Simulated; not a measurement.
## Effect of pressure 7.5 GPa on FeS2

Consider FeS2 (space group Pa-3, No. 205; a = 5.404 Å; non-magnetic).

Now apply this change: a hydrostatic pressure of 7.5 GPa.

Computed with r2SCAN (plane waves to 500 eV, PAW, scalar-relativistic without spin-orbit coupling), earlier PAW set. Γ-centred 5×5×5 mesh, Fermi–Dirac width 0.05 eV.

- Volume per atom: 12.59 Å³ (base 13.15 Å³)
- Density: 5.27 g/cm³ (base 5.05 g/cm³)
- Lattice parameter a: 10.065 bohr (base 10.212 bohr)
- Shortest interatomic distance: 4.033 bohr (base 4.068 bohr)
- Enthalpy H = E + PV relative to the base's energy: +0.60 eV/atom
- Band gap: 0.84 eV (an upper bound: an edge found on the path is not a true extremum; the base alone) (base 0.93 eV)

Final structure:

```
CELL_PARAMETERS angstrom
      5.32638     0.00000     0.00000
      0.00000     5.32638     0.00000
      0.00000     0.00000     5.32638
ATOMIC_POSITIONS crystal
  Fe 0.00000 0.00000 0.00000
  Fe 0.50000 0.50000 0.00000
  Fe 0.00000 0.50000 0.50000
  Fe 0.50000 0.00000 0.50000
  S  0.38435 0.38435 0.38435
  S  0.88435 0.11565 0.61565
  S  0.61565 0.88435 0.11565
  S  0.11565 0.61565 0.88435
  S  0.61565 0.61565 0.61565
  S  0.11565 0.88435 0.38435
  S  0.38435 0.11565 0.88435
  S  0.88435 0.38435 0.11565
```

Load acts through the strain it causes; cell and atoms are relaxed under it. Whether these cells are dynamically stable was not tested. No other phases were tried under pressure. Seeded moments were not kept for the base. All final runs are without spin polarisation.

The program is a code for electronic structure.
